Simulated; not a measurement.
Seebeck coefficient (μV/K, mean over directions) of n-type SnF₄ (I4/mmm) against carrier density, PBEsol+D3BJ, rigid bands. Computed gap 3.30 eV; densities at which minority carriers matter at this gap, or further valleys turn the trend, are left out. Conductivity mass 0.60 mₑ (harmonic mean over directions), N_c = 1.2e19 cm⁻³ at 300 K.

```tsv
electron density	300 K	500 K
1e16 cm⁻³	-823	-889
1e17 cm⁻³	-624	-691
1e18 cm⁻³	-426	-493
3e18 cm⁻³	[?]	-399
1e19 cm⁻³	-234	-297
3e19 cm⁻³	-151	[?]
1e20 cm⁻³	-80	-124
3e20 cm⁻³	[?]	-67
1e21 cm⁻³	-19	-32
```

**Question.** Fill in the missing entries.

**Answer.** 
- 3e18 cm⁻³, 300 K: -333
- 3e19 cm⁻³, 500 K: -209
- 3e20 cm⁻³, 300 K: -41

Rigid bands with a gap fixed in temperature, one relaxation time for all states, no polarons or phonon drag, and whether or not such doping can be reached. Spin-orbit coupling is left out. Geometry: cell and atoms relaxed with PBEsol+D3(BJ).

Formula and space group known from diffraction (Crystallography Open Database), not checked to be the room-temperature form: SnF4 (I4/mmm).
